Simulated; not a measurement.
Given:

```yaml
crystal:
  lattice:
    - [0.00000, 1.87042, 1.87042]
    - [1.87042, 0.00000, 1.87042]
    - [1.87042, 1.87042, 0.00000]
  atoms:
    - { symbol: Rh, position: [0.00000, 0.00000, 0.00000] }
```

A single point with spin-orbit coupling on fcc Rh, its geometry relaxed at 10 GPa with PBEsol without spin-orbit coupling.

Level of theory: Kohn–Sham DFT with the PBEsol functional, run with PAW and 420 eV plane waves, noncollinear with spin-orbit coupling. Γ-centred 21×21×21 mesh, Fermi–Dirac width 0.05 eV.

Task: Predict the band gap, and the pressure in this fixed cell once spin-orbit coupling is included.

Result: 
```json
{
 "band_gap": "zero",
 "pressure": "10.2 GPa"
}
```

Single points use the geometry relaxed with PBEsol. Load acts through the strain it causes; cell and atoms are relaxed under it. No phonon test of stability was made. Competing high-pressure phases were not computed. The cell was made from Rh in the fcc (Cu type) structure (space group Fm-3m, No. 225) by this change: pressure 10 GPa.
